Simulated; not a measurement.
## Antifluorite K2Te

Method: PBE-D3(BJ) (PAW).

Settings: plane-wave cutoff 520 eV, scalar-relativistic PAW data made under PBE.

Cell (relaxed at this level):

```xyz
3
Lattice="0.0000 4.0406 4.0406 4.0406 0.0000 4.0406 4.0406 4.0406 0.0000" Properties=species:S:1:pos:R:3 pbc="T T T"
K      6.0609     6.0609     6.0609
K      2.0203     2.0203     2.0203
Te     0.0000     0.0000     0.0000
```

```yaml
lattice_parameter_a: 8.081 Å
```

Note: the relaxation could not lower the start's symmetry, so the cell can be a saddle point above a distorted one.

Spin–orbit coupling is not included.

The computed numbers hold no vibrational or temperature effects.

The result took very roughly 23 core-seconds.
